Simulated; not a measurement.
The reference is Pb in the fcc (Cu type) structure (space group Fm-3m, No. 225; a = 5.040 Å; relaxed with 0.1 eV smearing). Axes: x, y, z lie along the cube axes.

Method: PBE, PAW, 420 eV (without spin-orbit coupling).

Base values:

| Quantity | Value |
|---|---|
| Shortest interatomic distance | 356.4 pm |
| Band gap | zero |

One thing is altered: the cell is stretched by 2.50 % along z with no lateral relaxation, atoms relaxed at fixed cell.

Problem. How does this affect the shortest interatomic distance, stress, energy relative to the base and band gap?

Solution. The shortest interatomic distance remains 356.4 pm; the stress (xx, yy, zz, yz, xz, xy; compression positive) amounts to (-0.8, -0.8, -1.1, 0.0, 0.0, 0.0) GPa; the energy increases by 2.8 meV/atom; the band gap is still zero.

The cells carry an imposed strain or load. Whether these cells are dynamically stable was not tested.
